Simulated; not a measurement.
A computed series for HgSe: response to strain

Take HgSe in the zinc blende structure (space group F-43m, No. 216; a = 6.260 Å) as the base. Axes: x, y, z lie along the cube axes.

Strains are applied to the cell and any free atomic positions relax; under biaxial strain the out-of-plane vector relaxes too.

Method: PBE (PAW; 420 eV plane waves; no spin-orbit coupling).

Notes on the quantities. pressure: mean of the normal stresses, compression positive; energy relative to the base: free energy F.

| change | pressure | energy relative to the base | volume per atom |
|---|---|---|---|
| base | 0.0 GPa | 0 meV/atom | 30.66 Å³ |
| biaxial strain −1.67 %, plane normal [111], relaxed out of plane | 0.9 GPa | +4.1 meV/atom | … |
| biaxial strain −1.25 %, plane normal [111], relaxed out of plane | 0.6 GPa | +2.3 meV/atom | 30.21 Å³ |
| biaxial strain −0.83 %, plane normal [111], relaxed out of plane | … | +1.0 meV/atom | 30.36 Å³ |
| biaxial strain −0.42 %, plane normal [111], relaxed out of plane | 0.2 GPa | +0.3 meV/atom | 30.51 Å³ |
| biaxial strain +0.83 %, plane normal [111], relaxed out of plane | -0.4 GPa | +1.0 meV/atom | 30.97 Å³ |
| biaxial strain +1.25 %, plane normal [111], relaxed out of plane | -0.6 GPa | +2.3 meV/atom | 31.13 Å³ |
| biaxial strain +1.67 %, plane normal [111], relaxed out of plane | -0.8 GPa | +4.0 meV/atom | 31.29 Å³ |
| biaxial strain +2.08 %, plane normal [111], relaxed out of plane | -1.0 GPa | … | 31.45 Å³ |
| biaxial strain +2.50 %, plane normal [111], relaxed out of plane | -1.2 GPa | +8.9 meV/atom | 31.61 Å³ |

### Question
Some entries are withheld; estimate them.

### Answer

- biaxial strain −1.67 %, plane normal [111], relaxed out of plane, volume per atom: 30.06 Å³
- biaxial strain −0.83 %, plane normal [111], relaxed out of plane, pressure: 0.4 GPa
- biaxial strain +2.08 %, plane normal [111], relaxed out of plane, energy relative to the base: +6.2 meV/atom

No phonon test of stability was made. All final runs are without spin polarisation.
